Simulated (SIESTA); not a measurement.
Worked example: self-consistent single point of AgGaS2 (P1, 8 atoms in the cell) in SIESTA.

Computed with GGA PBE, numerical atomic orbitals DZP, PseudoDojo PBE standard norm-conserving potentials (rewritten from UPF to PSML) run with SIESTA 5.4.2.

The change in words: atoms moved at random. Reference geometry:
```
CELL_PARAMETERS angstrom
     -2.94365     2.94365     5.26382
      2.94365    -2.94365     5.26382
      2.94365     2.94365    -5.26382
ATOMIC_POSITIONS crystal
  Ga 0.50000 0.50000 0.00000
  Ga 0.25000 0.75000 0.50000
  Ag 0.00000 0.00000 0.00000
  Ag 0.75000 0.25000 0.50000
  S  0.87500 0.83500 0.46000
  S  0.16500 0.62500 0.04000
  S  0.37500 0.41500 0.54000
  S  0.58500 0.12500 0.96000
```

Reference input (self-consistent single point, DFT, GGA PBE, numerical atomic orbitals DZP, PseudoDojo PBE standard norm-conserving potentials (rewritten from UPF to PSML)): XC.functional = GGA; XC.authors = PBE; potentials = PseudoDojo PBE standard; PAO.BasisSize = DZP; PAO.EnergyShift = 0.005 Ry; MeshCutoff = 300 Ry; kgrid.MonkhorstPack = 4 4 4; OccupationFunction = FD; ElectronicTemperature = 20 meV; MaxSCFIterations = 150; SCF.Mixer.Method = Pulay; SCF.Mixer.Weight = 0.25. This run's input differs from it in these lines:

```diff
@@ -19,10 +19,10 @@
 %block AtomicCoordinatesAndAtomicSpecies
-     0.000000000    0.000000000    9.947168721  1
-     5.562688527    0.000000000    4.973584360  1
-     0.000000000    0.000000000    0.000000000  2
-    -0.000000000    5.562688527    4.973584360  2
-     2.336329181    2.781344264   12.433960901  3
-     2.781344264   -2.336329181    7.460376541  3
-     3.226359346    2.781344264    2.486792180  3
-     2.781344264    7.899017709   -2.486792180  3
+     0.060705620    0.001574241    9.998525953  1
+     5.527526773   -0.072821156    4.987102563  1
+     0.030255463    0.004455714    0.076125682  2
+    -0.030578099    5.559790367    4.939157209  2
+     2.376964621    2.688208170   12.377132726  3
+     2.788809392   -2.255926081    7.320479560  3
+     3.215990494    2.782223168    2.476705751  3
+     2.718391318    7.980572285   -2.386554561  3
 %endblock AtomicCoordinatesAndAtomicSpecies
```

The program printed (abridged):

```
        iscf     Eharris(eV)        E_KS(eV)     FreeEng(eV)     dDmax    Ef(eV) dHmax(eV)
   scf:    1   -13752.550221   -13783.324327   -13783.326319  1.516324 -3.497616 16.694267
   scf:    2   -13800.165526   -13796.154164   -13796.154164  0.410281 -4.341538  3.283404
   scf:    3   -13796.675822   -13796.448642   -13796.448642  0.030194 -4.411152  1.743364
   scf:    4   -13796.555422   -13796.522425   -13796.522425  0.025970 -4.334389  0.324551
   scf:    5   -13796.529927   -13796.527033   -13796.527033  0.008484 -4.386172  0.041538
   scf:    6   -13796.527249   -13796.527170   -13796.527170  0.001035 -4.382370  0.007517
   scf:    7   -13796.527225   -13796.527205   -13796.527205  0.001405 -4.385068  0.005561
   scf:    8   -13796.527210   -13796.527208   -13796.527208  0.000151 -4.384402  0.001049
   scf:    9   -13796.527209   -13796.527209   -13796.527209  0.000069 -4.384331  0.000236
SCF Convergence by DM+H criterion
max |DM_out - DM_in|         :     0.0000692241
max |H_out - H_in|      (eV) :     0.0002355089
SCF cycle converged after 9 iterations

Using DM_out to compute the final energy and forces

siesta: E_KS(eV) =           -13796.5272

siesta: E_KS - E_eggbox =    -13796.5272

siesta: Atomic forces (eV/Ang):
     1   -0.504214   -0.107797   -0.520352
     2    0.748069    0.663169   -0.372082
     3   -0.171602    0.144393   -0.082148
     4    0.041481   -0.143937    0.086742
     5    0.296086    0.682782    0.468696
     6   -0.567424   -0.897281    0.687497
     7   -0.019563   -0.022755    0.040649
     8    0.174148   -0.317733   -0.309051
   Tot   -0.003020    0.000842   -0.000051
   Max    0.897281
   Res    0.426424    sqrt( Sum f_i^2 / 3N )
   Max    0.897281    constrained

   [... lines left out ...]
siesta: FreeEng =    -13796.527209
siesta: Cell volume =        182.445166 Ang**3
siesta:          -4.86575464        -18.93565790  kBar
   [... lines left out ...]

mulliken: Qtot =       88.000

Mulliken Atomic Populations:
Atom #   charge [q] valence [e]  Species
     1     0.337598   12.662402  Ga
     2     0.335525   12.664475  Ga
     3     0.016396   18.983604  Ag
     4     0.016540   18.983460  Ag
     5    -0.181193    6.181193  S
     6    -0.170713    6.170713  S
     7    -0.178498    6.178498  S
     8    -0.175655    6.175655  S
 Total     0.000000
```

The run converged in 9 iterations. Against the reference run the free energy goes up by 14.8 meV/atom, the pressure goes from -0.75 to -0.49 GPa, the largest force goes from 0.251 to 1.265 eV/Å and the gap on the mesh goes from 1.002 to 0.972 eV.

The starting cell has typed, rounded lattice constants, without a prior relaxation at this level. Its lattice was rescaled by a random factor within 2.5 % of one. For this run, on top of that: atoms moved at random. Values carry the incompleteness of an atom-centred basis. Forces in this geometry exceed 1 eV/Å.
